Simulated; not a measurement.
Start from a 10-atom supercell of LiNbO₃ (space group R3c, No. 161; a = 5.137 Å, c = 13.887 Å (hexagonal axes)) at its relaxed geometry.

Computed with DFT with r2SCAN, PAW potentials and a 500 eV plane-wave cutoff, no spin-orbit coupling, earlier PAW set.

Base values:

The pressure is 0.0 GPa.

Modification: a neutral Zr on a Nb site, atoms relaxed at fixed cell, starting from a slightly rattled geometry.

Tabulated Pauling electronegativity and covalent radius: Nb 1.60, 1.64 Å; Zr 1.33, 1.75 Å.

**Question.** Predict the new largest displacement of a host atom from its site in the perfect cell.

**Answer.** The largest displacement of a host atom from its site in the perfect cell comes out as 0.28 Å.

**Question.** How does this affect the pressure?

**Answer.** The pressure goes from zero to 6.4 GPa.

The magnetic state is the one reached from the starting moments; the real material's order can differ, and small cells can't hold many antiferromagnetic ones. In so small a cell the defect repeats every few ångströms: this is an ordered compound, not a dilute defect. The defect cell is spin-polarised and ends with 1.0 μB.
